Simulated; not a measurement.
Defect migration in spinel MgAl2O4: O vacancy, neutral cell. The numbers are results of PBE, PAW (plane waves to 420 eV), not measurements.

56-site cell at the relaxed PBE lattice, the Γ point alone, smearing 0.01 eV, spin-restricted, no finite-size correction. Static, classical nuclei. The charge state is imposed; whether it is stable for some Fermi level was not computed. Forms of the defect that were not tried may lie lower.

Barriers: single points on a 2×2×2 k-point mesh shifted by half a step at the bands' geometries (they differ from the bands' own by up to 0.61 eV, and are uncertain by about as much).

The step: a nearby O atom hops onto the vacant site. Atoms about the jump, Cartesian Å from the middle of the jump, before and after:

```tsv
atom	x0	y0	z0	x1	y1	z1
O1	-0.89	0.89	0.00	0.89	-0.89	0.00
Al2	-1.04	-1.03	0.11	-1.03	-1.04	0.11
Al3	1.03	1.04	0.11	1.04	1.03	0.11
Mg4	0.00	0.00	3.15	0.00	0.00	3.15
O5	1.13	1.14	2.04	1.14	1.13	2.04
O6	-1.14	-1.13	2.04	-1.13	-1.14	2.04
O7	0.92	0.89	-1.81	0.89	0.92	-1.81
O8	-0.89	-0.92	-1.81	-0.92	-0.89	-1.81
Mg9	1.94	-1.94	1.02	2.04	-2.04	1.12
Mg10	-2.04	2.04	1.12	-1.94	1.94	1.02
Al11	1.03	-1.03	-1.96	1.02	-1.02	-1.94
Al12	-1.02	1.02	-1.94	-1.03	1.03	-1.96
O13	2.96	1.14	0.21	2.95	1.13	0.21
O14	-1.14	-2.96	0.21	-1.13	-2.95	0.21
O15	-2.95	-1.13	0.21	-2.96	-1.14	0.21
O16	1.13	2.95	0.21	1.14	2.96	0.21
```

Q: Give the saddle-point geometry and the barrier.

A: 
```
atom      x      y      z
----  -----  -----  -----
O1     0.00   0.00   0.50
Al2   -1.18  -1.18   0.11
Al3    1.18   1.18   0.11
Mg4    0.00   0.00   2.92
O5     1.28   1.28   2.14
O6    -1.27  -1.27   2.14
O7     0.90   0.91  -1.77
O8    -0.90  -0.90  -1.77
Mg9    2.00  -2.00   1.07
Mg10  -2.00   2.00   1.07
Al11   1.01  -1.01  -2.05
Al12  -1.01   1.01  -2.05
O13    3.01   1.16   0.20
O14   -1.16  -3.01   0.20
O15   -3.01  -1.16   0.20
O16    1.16   3.01   0.20
```
It lies 3.92 eV above the start and 3.92 eV above the end. The program found a first-order saddle point.
